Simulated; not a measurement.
## SnSe2: thickness series

Base system: SnSe2 in the CdI2 type structure (space group P-3m1, No. 164; a = 3.840 Å, c = 6.006 Å; layered, stacked along the Cartesian z axis).

Free-standing slabs (3 atom(s) a layer) normal to the stacking axis with 15 Å of vacuum; in-plane cell relaxed.

Calculations: unnamed code, PBE-D3(BJ), PAW, cutoff 420 eV, without spin-orbit coupling.

```json
[
 {"variant": "base", "band gap": "0.36 eV", "shortest interatomic distance": "5.160 bohr", "smallest direct gap": "0.82 eV"},
 {"variant": "1 layer", "band gap": "0.76 eV", "shortest interatomic distance": "5.153 bohr", "smallest direct gap": "1.12 eV"},
 {"variant": "2 layers", "band gap": "0.65 eV", "shortest interatomic distance": "5.157 bohr", "smallest direct gap": "0.93 eV"},
 {"variant": "3 layers", "band gap": "[?]", "shortest interatomic distance": "5.157 bohr", "smallest direct gap": "0.93 eV"}
]
```

Question: Some entries are withheld; estimate them.

Answer: 
- 3 layers, band gap: 0.64 eV

Whether these cells are dynamically stable was not tested.
